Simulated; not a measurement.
System: MgO2H2 (P-3m1, No. 164). Method: PBE-D3(BJ) (plane waves, PAW).

Run with plane-wave cutoff 520 eV, 12×12×8 k mesh (along the axes of the cell as run), Fermi–Dirac smearing 0.01 eV, scalar-relativistic PAW data made under PBE.

Properties against volume:

Shape and atoms are relaxed at each volume.

```json
[
 {"V (Å³/atom)": "7.648", "P (GPa)": "2.38", "direct gap at Γ (eV)": "4.735", "c (Å)": "4.504", "a (Å)": "3.131"},
 {"V (Å³/atom)": "7.808", "P (GPa)": "1.08", "direct gap at Γ (eV)": "4.619", "c (Å)": "4.555", "a (Å)": "3.146"},
 {"V (Å³/atom)": "7.967", "P (GPa)": "0.00", "direct gap at Γ (eV)": "4.507", "c (Å)": "4.610", "a (Å)": "3.159"},
 {"V (Å³/atom)": "8.126", "P (GPa)": "-0.92", "direct gap at Γ (eV)": "4.401", "c (Å)": "4.667", "a (Å)": "3.171"},
 {"V (Å³/atom)": "8.286", "P (GPa)": "-1.66", "direct gap at Γ (eV)": "4.299", "c (Å)": "4.727", "a (Å)": "3.181"}
]
```

A straight line through the gaps at Γ against ln V gives a volume deformation potential dE_g(Γ)/d ln V of -5.4 eV: the gap at Γ widens under compression.

Note: the bulk modulus comes from volumes at which shape and atoms were relaxed.

The program is a quantum-chemistry and plane-wave code.
